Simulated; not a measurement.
Consider PbTiO$_{3}$ in the cubic perovskite structure (space group Pm-3m, No. 221; a = 3.920 Å). Axes: x, y, z lie along the cube axes.

All numbers come from PBEsol (PAW; 420 eV plane waves; no spin-orbit coupling), earlier PAW set.

One thing is altered: uniaxial strain ε_yy = +0.78 %, all other strain components held at zero, atoms relaxed at fixed cell.

Q: Predict the stress tensor and what it implies for the stiffness.

A: Stress of the strained cell less that of the base (GPa, compression positive):
```
  -0.97    0.00    0.00
   0.00   -2.38    0.00
   0.00    0.00   -0.97
```

Then −Δσ_ii/ε with ε = 0.0078 gives relaxed-ion elastic constants: C22 ≈ 306 GPa, C12 ≈ 125 GPa and C23 ≈ 125 GPa.

Whether these cells are dynamically stable was not tested. All final runs are without spin polarisation. Many cubic perovskites are stable only at high temperature; tilts and polar distortions were not tested. This is not the structure that PbTiO3 has at room temperature and ambient pressure.
